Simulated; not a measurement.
Starting structure for a constructed model of the (100) surface of 3C silicon carbide, Si-terminated, top plane replaced by Sb dimers, 2x1 (bottom of the slab: dihydride, held).

```xyz
20
Lattice="0.0000 6.1943 0.0000 -3.0971 0.0000 0.0000 0.0000 0.0000 25.5000" Properties=species:S:1:pos:R:3 pbc="T T T"
C      0.0000     1.5486     8.9149
C      0.0000     4.6457     8.9149
Si    -1.5486     1.5486    10.0099
Si    -1.5486     4.6457    10.0099
C     -1.5486     0.0000    11.1049
C     -1.5486     3.0971    11.1049
Si     0.0000     0.0000    12.1999
Si     0.0000     3.0971    12.1999
C      0.0000     1.5486    13.2949
C      0.0000     4.6457    13.2949
Si    -1.5486     1.5486    14.3899
Si    -1.5486     4.6457    14.3899
C     -1.5486     0.0000    15.4849
C     -1.5486     3.0971    15.4849
Sb     0.0000     0.1030    17.3085
Sb     0.0000     2.9942    16.7799
H      0.0000     2.4167     8.1915
H      0.0000     0.6805     8.1915
H      0.0000     5.5138     8.1915
H      0.0000     3.7776     8.1915
```

The numbers are results of PBE (plane waves to 420 eV, PAW), not measurements.

Slab: 20 atoms, 9.1 Å thick at the start with caps and adatoms (thin: gaps and levels are the slab's own); k 5x9x1, smearing 0.025 eV, dipole-corrected; 8 atoms held, the rest relaxed; symmetry of the start imposed; no spin, no spin-orbit, no U. Held atoms (counted from 1): 1, 2, 3, 4, 17, 18, 19, 20.

Question: Which atoms move most when this structure relaxes, how far, and what energy is gained?

Answer: the energy falls by 0.98 eV. The dimer does not survive: the two Sb atoms end level and almost evenly spaced along y. The k-mesh misses the zone boundary along y, where pairing of the Sb atoms would open a gap, so the even spacing, and with it Δy, may be an artefact of the mesh. It is one candidate, not shown to be the stable structure of the face. Moves over a fifth of the largest (Å, atoms counted from 1):

| atom | Δx | Δy | Δz |
|---|---|---|---|
| Sb15 | 0.00 | -0.10 | -0.37 |
| Sb16 | 0.00 | 0.10 | 0.16 |

Path of the relaxation:

```tsv
step	E − E_final (eV)
1	0.985
2	0.134
3	0.004
4	0.000
5	0.000
```
